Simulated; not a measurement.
Starting geometry of a relaxation of a model of amorphous Ti₂₀O₄₃Al₂, as a machine-learned potential (CHGNet) left it. It is a model cell: composition and starting density were chosen by hand, and all elements were melted together.

```
CELL_PARAMETERS angstrom
      9.25363     0.00000     0.00000
      0.00000     9.25363     0.00000
      0.00000     0.00000     9.25363
ATOMIC_POSITIONS crystal
  Ti 0.93457 0.95145 0.90132
  Ti 0.58600 0.20229 0.59709
  Ti 0.15711 0.28667 0.40509
  Ti 0.31280 0.41382 0.07343
  Ti 0.62182 0.89541 0.80322
  Ti 0.19763 0.03319 0.60789
  Ti 0.41496 0.10490 0.26902
  Ti 0.69811 0.91510 0.19787
  Ti 0.71818 0.22489 0.99649
  Ti 0.06050 0.96669 0.28638
  Ti 0.15394 0.67538 0.46731
  Ti 0.80647 0.84079 0.52689
  Ti 0.09487 0.71494 0.07867
  Ti 0.31727 0.74378 0.79597
  Ti 0.07553 0.24969 0.81801
  Ti 0.65809 0.56080 0.10528
  Ti 0.95626 0.61189 0.75099
  Ti 0.55354 0.51466 0.79442
  Ti 0.79023 0.23103 0.36453
  Ti 0.43053 0.14606 0.88073
  O  0.56302 0.19450 0.39689
  O  0.82991 0.94614 0.35574
  O  0.76960 0.54155 0.72085
  O  0.24949 0.25927 0.93038
  O  0.48550 0.14863 0.08895
  O  0.77926 0.42459 0.37423
  O  0.39641 0.17406 0.68964
  O  0.61459 0.94948 0.59124
  O  0.63542 0.11889 0.81181
  O  0.33327 0.89482 0.62662
  O  0.23900 0.00027 0.22830
  O  0.78558 0.19221 0.55795
  O  0.90242 0.16625 0.91025
  O  0.51139 0.72263 0.70844
  O  0.06974 0.92366 0.49828
  O  0.28535 0.13638 0.44776
  O  0.14265 0.47932 0.44260
  O  0.62881 0.64823 0.93499
  O  0.52186 0.92429 0.30011
  O  0.28197 0.29907 0.23676
  O  0.95984 0.71893 0.92366
  O  0.99294 0.92871 0.09409
  O  0.09953 0.01642 0.79992
  O  0.34179 0.70021 0.43925
  O  0.47220 0.50734 0.14815
  O  0.15182 0.68731 0.68540
  O  0.83404 0.87118 0.73108
  O  0.36020 0.54774 0.84779
  O  0.24481 0.78144 0.98129
  O  0.77625 0.40308 0.05580
  O  0.72674 0.93176 0.98380
  O  0.15577 0.52490 0.09411
  O  0.74707 0.13756 0.17631
  O  0.02537 0.43913 0.81115
  O  0.43944 0.93853 0.87781
  O  0.91654 0.66441 0.53537
  O  0.10628 0.23322 0.62314
  O  0.57446 0.41175 0.60443
  O  0.65606 0.70634 0.47577
  O  0.08371 0.75168 0.28212
  O  0.54810 0.34321 0.90583
  O  0.99971 0.18651 0.32977
  O  0.73179 0.72310 0.19505
  Al 0.48721 0.80910 0.51350
  Al 0.73176 0.53280 0.52683
```

Level of theory: PBE, scalar-relativistic without spin-orbit coupling (plane waves to 420 eV, PAW). Sampling: the zone centre alone; Fermi-Dirac width 0.02 eV; no spin polarisation. The cell may change its volume and shape.

Neighbours within Ti-Ti 3.12 Å, Ti-O 2.64 Å, Ti-Al 2.89 Å, O-O 1.58 Å, O-Al 2.24 Å, Al-Al 2.66 Å count as bonded. Two cations that share two anions don't count as bonded, nor two that share one unless they lie closer than Ti-Ti 3.04 Å, Ti-Al 2.81 Å, Al-Al 2.59 Å.

What does the relaxation do?

The energy falls by 16 meV/atom in 15 steps, and the largest force component goes from 0.63 to 0.010 eV/Å. Self-consistency was reached. The volume changes by -2.4 %, to 773.8 Å³ (the energy change holds a step of up to some meV/atom where a fresh plane-wave basis is taken at the new cell). Stress components of up to 0.0 GPa stay. Mean coordination at one set of cut-offs (metal atoms count anions alone where O, N, F or Cl are present): Ti 5.60 to 5.80, O 2.84 to 2.95, Al 5.00 to 5.50.

Which 12 atoms move most, and how (Å, apart from the cell's own change and a common shift)?


```json
[
 {"atom": "O45", "dx": "-0.16", "dy": "0.28", "dz": "-0.07"},
 {"atom": "O61", "dx": "-0.29", "dy": "0.08", "dz": "0.07"},
 {"atom": "O38", "dx": "-0.05", "dy": "0.23", "dz": "-0.15"},
 {"atom": "O25", "dx": "0.23", "dy": "-0.15", "dz": "-0.01"},
 {"atom": "O50", "dx": "-0.25", "dy": "0.01", "dz": "-0.04"},
 {"atom": "Ti16", "dx": "-0.12", "dy": "0.14", "dz": "-0.17"},
 {"atom": "Ti13", "dx": "-0.16", "dy": "-0.16", "dz": "0.06"},
 {"atom": "O49", "dx": "-0.20", "dy": "-0.06", "dz": "-0.02"},
 {"atom": "O40", "dx": "0.20", "dy": "-0.01", "dz": "-0.04"},
 {"atom": "Ti4", "dx": "0.05", "dy": "0.10", "dz": "-0.16"},
 {"atom": "O52", "dx": "-0.12", "dy": "-0.15", "dz": "0.01"},
 {"atom": "O41", "dx": "-0.14", "dy": "-0.07", "dz": "0.11"}
]
```
